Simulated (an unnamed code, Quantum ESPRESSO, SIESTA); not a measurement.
## Code comparison for ZnO (P6_3mc, 4 atoms in the cell)

Relaxation of cell and atoms.

```yaml
crystal:
  lattice:
    - [3.16451, 0.00000, 0.00000]
    - [-1.58225, 2.74055, 0.00000]
    - [0.00000, 0.00000, 5.10456]
  atoms:
    - { symbol: Zn, position: [0.66667, 0.33333, 0.50059] }
    - { symbol: Zn, position: [0.33333, 0.66667, 0.00059] }
    - { symbol: O, position: [0.66667, 0.33333, 0.87972] }
    - { symbol: O, position: [0.33333, 0.66667, 0.37972] }
```

Shared settings, as the unnamed code writes them: kpoints.mp_grid.grid = 10 10 5; scf.occupations.method = fixed. Potentials and cutoffs stand in the table.

```csv
code,model,final volume (Å³/atom),gap on the mesh (eV),cutoff
unnamed code,"PBE, default PAW files",12.33,0.744,420 eV
Quantum ESPRESSO,"PBE, PSlibrary PAW (PBE) pseudopotentials",12.20,0.735,55 Ry
SIESTA,"GGA PBE, numerical atomic orbitals DZP, PseudoDojo PBE standard norm-conserving potentials (rewritten from UPF to PSML)",11.78,1.140,grid 350 Ry
```

Gaps are read on the mesh.

The spread over the programs that give each value: final volume within 0.55 Å³/atom; gap on the mesh within 0.405 eV.

SIESTA uses small atom-centred bases, whose incompleteness enters pressures, forces and empty levels differently from a plane-wave cutoff. The programs treat the finite-basis stress differently while the cell relaxes: the unnamed code adds an estimate of it.

The starting cell comes from a database of computed structures (which also holds hypothetical and non-ambient phases and stackings), without a prior relaxation at this level. Its lattice was rescaled by a random factor within 2.5 % of one.

Left out of this page: GPAW (not drawn, or without a comparable value).

Keys are those of the unnamed code.
